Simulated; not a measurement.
BeF2 (P3₁21, No. 152)

Level of theory: rVV10 (PAW).

Run with plane-wave cutoff 520 eV, 12×12×8 k mesh (along the axes of the cell as run), Fermi–Dirac smearing 0.01 eV, scalar-relativistic PAW data made under PBE.

Cell (relaxed at this level):

BeF2 is taken in the trigonal space group P3₁21 (No. 152), Pearson symbol hP9. Lattice parameters: a = 4.7013 Å, b = 4.7013 Å, c = 5.1649 Å, α = 90.00°, β = 90.00°, γ = 120.00°. Be on 3a is surrounded by 4 F at 1.560–1.566 Å (tetrahedral). F on 6c is surrounded by 2 Be at 1.560–1.566 Å (bent). (Neighbours: up to the widest gap in distance over summed covalent radii, below 1.35, at either atom; cation-cation and far metal-metal contacts left out.)

| Quantity | Value |
|---|---|
| bulk modulus B0 | 24.9 GPa |
| band gap | 8.14 eV (indirect) |
| smallest direct gap on the k points sampled | 8.26 eV |

Note: the bulk modulus comes from volumes at which shape and atoms were relaxed.

Cost on a shared machine: roughly 26 core-minutes.

The program is an electronic-structure code.
